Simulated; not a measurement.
Data:

```
CELL_PARAMETERS angstrom
      7.15135     0.00000     0.00000
      0.00000     4.46475     0.00000
      0.00000     0.00000     5.38044
ATOMIC_POSITIONS crystal
  Y  0.18186 0.75000 0.86532
  Y  0.81814 0.25000 0.13468
  Y  0.31814 0.25000 0.36532
  Y  0.68186 0.75000 0.63468
  Cu 0.03159 0.75000 0.37770
  Cu 0.96841 0.25000 0.62230
  Cu 0.46841 0.25000 0.87770
  Cu 0.53159 0.75000 0.12230
```

No spin polarisation.

Level of theory: PBEsol (PAW, no spin-orbit coupling). Settings: 7×11×9 k-points, 0.05 eV Fermi–Dirac smearing.

Q: What pressure (mean of the normal stresses, compression positive) does the calculation give?

A: -2.5 GPa.

Q: What is the computed space group?

A: Pnma (No. 62).

The cells carry an imposed strain or load. No phonon test of stability was made. The final runs are not spin-polarised. The cell was made from YCu (space group Pnma, No. 62; a cell from a computed database, its experimental status unchecked) by this change: isotropic strain +1.20 %.
